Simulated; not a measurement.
Terminations of the (000-1) surface of 4H silicon carbide (C plane on top), measured from the surface 'H on every top atom'. Atoms come from or go to: As: rhombohedral As, B: alpha boron, Bi: rhombohedral Bi, F: ½ F2(g), Ga: alpha gallium, H: ½ H2(g), In: tetragonal indium, Sb: rhombohedral Sb, Si: silicon. ΔE is the energy of forming the row's surface from that one (negative: more stable at these reservoirs); the vacuum level's shift is aligned on the shared bottom. No zero-point or thermal terms. These are constructed structures in small cells; real faces may alloy, dewet or reconstruct in larger ones, and not all known structures of the face are among them. Slabs of about 11 Å, Fermi-Dirac smearing of 0.025 eV. Bottom of the slabs: H caps. Relaxed from the named starts with such symmetry as they have, on meshes of like density; energies extrapolated to zero smearing; spin only where a row says so; no spin-orbit coupling, no U. Brackets mark spin-polarised runs, whose order is one that fits the cell. Where a second, spin-polarised start was run, the lower counts. A dash marks a value that is undefined for that row (no clear gap, or no work function of a gapped slab) or was not read reliably on its mesh.

These are PBE (plane waves to 420 eV, PAW) values and carry that method's errors.

| surface | atoms added per 1x1 | ΔE per 1x1 (eV) | slab gap (eV) | shift of the vacuum level (eV) |
|---|---|---|---|---|
| (√3x√3)R30° In adatom at T4 | -1 H, +0.333 In | 1.77 | 0.45 | 0.18 |
| (√3x√3)R30° Sb adatom at T4 | -1 H, +0.333 Sb | 1.37 | 2.20 | 0.30 |
| H on every top atom | none | 0.00 | – | 0.00 |
| full As adlayer on top sites [spin start, no net moment] | +1 As, -1 H | 0.82 | – | 1.16 |
| 2x2 Si adatom at H3 | -1 H, +0.25 Si | ___ | – | 1.20 |
| 2x2 Si adatom at T4 | -1 H, +0.25 Si | ___ | – | 1.62 |
| (√3x√3)R30° B adatom at T4 (3 B–C bonds formed) | +0.333 B, -1 H | 1.99 | 2.00 | 1.72 |
| (√3x√3)R30° In adatom at H3 | -1 H, +0.333 In | ___ | 0.62 | 0.16 |
| F on every top atom | +1 F, -1 H | -1.00 | – | 4.14 |
| full Bi adlayer on top sites | +1 Bi, -1 H | 1.47 | – | 0.00 |
| (√3x√3)R30° Si adatom at H3 [spin, 1.0 μB a cell] | -1 H, +0.333 Si | ___ | 0.69 | 1.67 |
| (√3x√3)R30° Ga adatom at H3 | +0.333 Ga, -1 H | 1.55 | 1.08 | 0.58 |

**Question.** Complete the blanks.

**Answer.** 
- 2x2 Si adatom at H3, ΔE per 1x1 (eV): 1.60
- 2x2 Si adatom at T4, ΔE per 1x1 (eV): 1.89
- (√3x√3)R30° In adatom at H3, ΔE per 1x1 (eV): 1.65
- (√3x√3)R30° Si adatom at H3 [spin, 1.0 μB a cell], ΔE per 1x1 (eV): 1.61
